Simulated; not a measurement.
Start from WC (space group P-6m2, No. 187; a = 2.899 Å, c = 2.827 Å; relaxed with 0.1 eV smearing). Axes: x lies along a and z along c of the hexagonal cell.

The values are results of PBEsol, no SOC, not measurements.

Strains are applied to the cell and any free atomic positions relax.

One change was made to it. Results:

```tsv
quantity	base	after
energy relative to the base (free energy F)	0 meV/atom	+21 meV/atom
shortest interatomic distance	2.191 Å	2.168 Å
```

**Question.** Name the change that was made.
(A) uniaxial strain ε_zz = −1.50 %
(B) uniaxial strain ε_zz = −2.50 %
(C) uniaxial strain ε_zz = +1.00 %
(D) uniaxial strain ε_zz = −0.50 %

**Answer.** B, uniaxial strain ε_zz = −2.50 %. For comparison, the energy relative to the base in the other runs: uniaxial strain ε_zz = +1.00 % gives +3.1 meV/atom; uniaxial strain ε_zz = −0.50 % gives +0.8 meV/atom; uniaxial strain ε_zz = −1.50 % gives +7.4 meV/atom.

No phonon test of stability was made. All final runs are without spin polarisation.
